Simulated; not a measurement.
Worked sum: reaction energy

Subject: the reaction energy. Reaction: AgC8 (P-6m2) + 8 C (graphite) → AgC16 (Cm). Negative: the products are lower in energy.

AgC16 (Cm), 17 atoms in the cell; this is a structure built by hand that this text hasn't matched to a measured one. Conventional cell: a = 8.5341 Å, b = 4.9272 Å, c = 9.6197 Å, α = 90.00°, β = 98.49°, γ = 90.00°.

AgC8 (P-6m2), 9 atoms in the cell; this is a structure built by hand that this text hasn't matched to a measured one. Conventional cell: a = b = 4.942 Å, c = 5.322 Å, α = β = 90.00°, γ = 120.00°.

Method: PAW, neutral cells at 0 K with nuclei at rest, on structures from PBE+D3(BJ). The program runs with its default PAW set. All cells were run without spin polarisation; a magnetic state of the silver cells, which hold an odd number of electrons, wasn't tried and could shift the result. Other levels take these structures. The lattices are those relaxed with PBE+D3(BJ), so at other levels the solids can be strained. Larger cells are relaxed on a coarser mesh till forces fall under 0.03 eV/Å, which some starts already meet. A dispersion term (D3(BJ), or D4 for r2SCAN) was computed beside these levels and is taken off wherever the name lacks it.

Total energies of the cells in eV, at zero smearing width. They compare only within one column; the weights balance every element.

| cell | atoms | weight | r2SCAN |
|---|---|---|---|
| AgC16 (Cm) | 17 | +1 | -11627.99852 |
| AgC8 (P-6m2) | 9 | −1 | -9614.79657 |
| C (graphite) | 4 | −2 | -1006.66207 |

r2SCAN: (-11627.99852) − (-9614.79657) − 2 × (-1006.66207) = 0.122 eV.

What follows from the r2SCAN value: Per mole of the reaction as written, 0.122 eV × 96.485 = 11.8 kJ.
